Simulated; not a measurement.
Band offset of AlN/Al0.75Ga0.25N (10-10) on AlN by the potential line-up, from a (10-10) superlattice of 4 layers of AlN and 6 of Al0.75Ga0.25N (both in the wurtzite type), in-plane lattice that of AlN; the cell holds Al34N40Ga6 (the alloy is one fixed pattern in a 16-atom cell, repeated, and so ordered). Offsets are the edge of Al0.75Ga0.25N less that of AlN.

Methods: PBE (plane waves to 420 eV, PAW); HSE06 (plane waves to 420 eV, PAW). Geometries and values that name no level are of the first. No spin–orbit coupling; PBE gaps are too small against experiment. Its k-point mesh 4×5×1, Fermi–Dirac width 0.01 eV. HSE06 ran on meshes of its own (6×4×4, 3×4×3); its edges and gaps are taken over the mesh and over extra points off it, mostly where PBE has its edges.

| quantity (eV) | AlN | Al0.75Ga0.25N |
|---|---|---|
| valence edge over the bulk's mean potential (HSE06) | 2.729 | 2.998 |
| conduction edge over the same (HSE06) | 8.110 | 7.784 |

In the superlattice the mean electrostatic potential energy in Al0.75Ga0.25N lies -0.082 eV against that in AlN (PBE).

### Question
Work out the offsets and the type of alignment.

### Answer
Valence: 2.998 − (2.729) + (-0.082) = +0.187 eV. Conduction: 7.784 − (8.110) + (-0.082) = -0.408 eV. The junction is type I (straddling).
